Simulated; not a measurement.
**Li2Se: energy against strain**

Li2Se (antifluorite, Fm-3m, 17.508 Å³/atom at rest) under an equal strain ε in the (111) plane with the normal axis free, as in a coherent film. PBEsol in a plane-wave DFT program (PAW, default set), 420 eV, 10×10×10 Γ-centred mesh, Fermi-Dirac smearing 0.05 eV; ions are relaxed within the symmetry of each cell.

Here s stands for strain and y for E less E0.

```csv
strain (%),E less E0 (meV/atom)
-2.50,?
-1.25,1.45
-0.83,0.64
-0.42,0.16
0.00,0.00
0.42,0.15
0.83,0.60
1.25,1.35
```

Task: Fit y against s with a parabola, and predict the withheld value at s = -2.50.

Result: Least squares gives y = -0.001 - 0.0334·s + 0.8972·s². Residuals (row less fit): 0.007, -0.005, -0.011, 0.001, 0.007, 0.011, -0.009; standard error 0.011 (degrees of freedom: 4). Twice the quadratic coefficient over the volume, 2 × 0.8972 meV × 10⁴ × 0.1602 / 17.508 Å³, is twice the biaxial elastic modulus of this plane = 164 ± 1.2 GPa. At the withheld row, y = -0.001 - 0.0334 × (-2.50) + 0.8972 × (-2.50)² = 5.690 meV/atom. The calculation gives 5.98 meV/atom, 0.290 meV/atom above the prediction (4.8 % of the range of y in the table). The row lies outside the fitted rows, so this is an extrapolation. From the scatter of the fitted rows alone, a prediction at this place has a standard error of 0.041 meV/atom, so the miss is 7.1 times that.

One order more, fitted to all 13 runs of the series, follows each within 0.01, so the miss is the next term of a smooth law. Rows are the converged runs of the series near zero and its far end; series whose fitted rows scatter by over a few per cent of the range, as at a crossing or softening among them, aren't shown in this form. Most that stay on the fit to the last digits aren't either.
